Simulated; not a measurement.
**A constructed model of the (111) surface of fcc Ir, p(2x2) surface alloy, Ti on one Ir site of the top plane (bottom of the slab: a bare face, its two planes held)**

Method: PBE (plane waves to 420 eV, PAW).

Set-up: 24 atoms, 11.2 Å thick at the start; mesh 8x8x1; 0.1 eV smearing; dipole correction on; 8 atoms held, the rest relaxed; held to the start's symmetry, so lower structures may exist; no spin, no spin-orbit, no U. It is one candidate, not shown to be the stable structure of the face.

```
Property                                                Value
-----------------------------  ------------------------------
work function of the top face                         5.20 eV
energy released by relaxation                         0.19 eV
cost                           around 13 core-minutes (rough)
```
